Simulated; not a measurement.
The parent structure is InSb in the zinc blende structure (space group F-43m, No. 216; a = 6.556 Å).

The values are results of Kohn–Sham DFT with the r2SCAN functional, run with PAW and 500 eV plane waves, no spin-orbit coupling, not measurements.

Before the change:

- Valley order: Γ 0.02 eV; L along ⟨111⟩ 0.77 eV; a point along ⟨100⟩, about 0.8 Å⁻¹ from Γ 1.48 eV
- Pressure: 0.0 GPa

It is then changed as follows: every lattice vector is shortened by 0.50 %; the atoms relax in the strained cell.

Q: Estimate the effect on the energy relative to the base, valley order and pressure.

A: The energy goes up by 1.1 meV/atom; the valley order (the lowest conduction-band minima on the path, energy above the VBM, named in the base's zone) changes from Γ 0.02 eV; L along ⟨111⟩ 0.77 eV; a point along ⟨100⟩, about 0.8 Å⁻¹ from Γ 1.48 eV to Γ 0.11 eV; L along ⟨111⟩ 0.80 eV; a point along ⟨100⟩, about 0.8 Å⁻¹ from Γ 1.46 eV; the pressure goes from zero to 0.7 GPa.

Spin-orbit coupling, missing from the scalar runs, can matter with Sb. The levels and masses belong to the bands next to the band gap. Whether these cells are dynamically stable was not tested. All final runs are without spin polarisation. The base's gap at Γ, 0.02 eV, is smaller than the smearing width of 0.05 eV.
